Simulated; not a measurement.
# Convergence study of the k-point mesh at a smearing width of 0.02 eV for CaB6 (P4mm, 7 atoms in the cell)

```
CELL_PARAMETERS angstrom
      4.17075     0.00000     0.00000
      0.00000     4.17075     0.00000
      0.00000     0.00000     4.17075
ATOMIC_POSITIONS crystal
  Ca 0.00000 0.00000 0.01199
  B  0.79800 0.50000 0.50000
  B  0.50000 0.20200 0.50000
  B  0.50000 0.79800 0.50000
  B  0.20200 0.50000 0.50000
  B  0.50000 0.50000 0.79800
  B  0.50000 0.50000 0.20200
```

Level of theory: PBE (plane waves, PAW).

Base settings: basis.ecutwfc = 30.9 Ry; kpoints.mp_grid.grid = 6 6 6; hamiltonian.xc = pbe; hamiltonian.pseudopotentials = {kind: paw} (the program's default PAW files); scf.occupations.method = fermi_dirac; scf.occupations.width = 0.0037 Ry.

In this ladder: scf.occupations.width = 0.0015 Ry.

Only quantities that move along the ladder and can be compared are tabulated.

The count of work is k-points × plane waves × bands × iterations; it is no time. 

The starting cell has typed, rounded lattice constants, without a prior relaxation at this level. Its lattice was rescaled by up to half a per cent. One atom was moved a little off its site on purpose. The program's pressure includes its estimate of the finite-basis (Pulay) stress.

Steps (kpoints.mp_grid.grid): 3 3 3; 4 4 4; 5 5 5; 6 6 6; 7 7 7; 9 9 9; 11 11 11; 13 13 13; 15 15 15; 19 19 19.

**Question.** What is the coarsest kpoints.mp_grid.grid that holds the pressure within 0.05 GPa of the last step, with all finer ones?

**Answer.** 7 7 7, at 0.073 of the last step's count of work; the step before is off by 0.07 GPa.

**Question.** What is the coarsest kpoints.mp_grid.grid that holds the forces within 0.01 eV/Å of the last step, with all finer ones?

**Answer.** 13 13 13, at 0.36 of the last step's count of work; the step before is off by 0.013 eV/Å.

**Question.** What is the coarsest kpoints.mp_grid.grid that holds the free energy within 0.5 meV/atom of the last step, with all finer ones?

**Answer.** 6 6 6, at 0.073 of the last step's count of work; the step before is off by 1.8 meV/atom.

| kpoints.mp_grid.grid | free energy less the last step's (meV/atom) | pressure (GPa) | largest difference of a force vector from the last step's (eV/Å) | count of work / last |
|---|---|---|---|---|
| 3 3 3 | 23.24 | -2.04 | 0.312 | 0.011 |
| 4 4 4 | 6.49 | -2.57 | 0.140 | 0.033 |
| 5 5 5 | 1.77 | -2.37 | 0.017 | 0.033 |
| 6 6 6 | 0.20 | -2.45 | 0.053 | 0.073 |
| 7 7 7 | 0.08 | -2.41 | 0.031 | 0.073 |
| 9 9 9 | -0.07 | -2.41 | 0.024 | 0.14 |
| 11 11 11 | -0.05 | -2.40 | 0.013 | 0.23 |
| 13 13 13 | -0.03 | -2.39 | 0.006 | 0.36 |
| 15 15 15 | -0.01 | -2.38 | 0.002 | 0.52 |
| 19 19 19 | 0.00 | -2.38 | 0.000 | 1.0 |

Keys are those of the program.
